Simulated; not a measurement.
Starting structure for the (311) surface of bcc Na in its 1x1 cell, outermost plane spacing 0.63 Å in the ideal cut.

```yaml
crystal:
  lattice:
    - [5.93970, 0.00000, 0.00000]
    - [-2.96985, 9.84987, 0.00000]
    - [0.00000, 0.00000, 26.50000]
  atoms:
    - { symbol: Na, position: [0.18182, 0.36364, 0.30885] }
    - { symbol: Na, position: [0.36364, 0.72727, 0.33275] }
    - { symbol: Na, position: [0.54545, 0.09091, 0.35664] }
    - { symbol: Na, position: [0.72727, 0.45455, 0.38053] }
    - { symbol: Na, position: [0.90909, 0.81818, 0.40443] }
    - { symbol: Na, position: [0.09091, 0.18182, 0.42832] }
    - { symbol: Na, position: [0.27273, 0.54545, 0.45221] }
    - { symbol: Na, position: [0.45455, 0.90909, 0.47611] }
    - { symbol: Na, position: [0.63636, 0.27273, 0.50000] }
    - { symbol: Na, position: [0.81818, 0.63636, 0.52389] }
    - { symbol: Na, position: [0.00000, 0.00000, 0.54779] }
    - { symbol: Na, position: [0.18182, 0.36364, 0.57168] }
    - { symbol: Na, position: [0.36364, 0.72727, 0.59557] }
    - { symbol: Na, position: [0.54545, 0.09091, 0.61947] }
    - { symbol: Na, position: [0.72727, 0.45455, 0.64336] }
    - { symbol: Na, position: [0.90909, 0.81818, 0.66725] }
    - { symbol: Na, position: [0.09091, 0.18182, 0.69115] }
```

Calculation: PBE (plane waves to 420 eV, PAW).

Set-up: 17 atoms, 10.1 Å thick at the start (thin: gaps and levels are the slab's own); mesh 7x4x1; 0.1 eV smearing; dipole correction on; all atoms relaxed; held to the part of the start's symmetry that mesh and held atoms allow; no spin, no spin-orbit, no U.

Question: Which atoms move most when this structure relaxes, how far, and what energy is gained?

Answer: the energy falls by 0.072 eV. Moves over a fifth of the largest (Å, atoms counted from 1):

```tsv
atom	Δx	Δy	Δz
Na1	0.00	-0.42	0.21
Na17	0.00	0.42	-0.21
Na2	0.00	-0.25	0.02
Na16	0.00	0.25	-0.02
Na5	0.00	0.14	-0.15
Na13	0.00	-0.14	0.15
Na6	0.00	-0.03	0.17
Na12	0.00	0.03	-0.17
Na4	0.00	0.08	-0.09
Na14	0.00	-0.08	0.09
Na8	0.00	-0.07	0.07
Na10	0.00	0.07	-0.07
Na3	0.00	-0.05	0.08
Na15	0.00	0.05	-0.08
```

Path of the relaxation:

```csv
step,E − E_final (eV),largest force component (eV/Å)
1,0.072,0.067
2,0.059,0.060
3,0.014,0.027
4,0.004,0.033
5,0.001,0.008
6,0.000,0.003
7,0.000,0.002
```
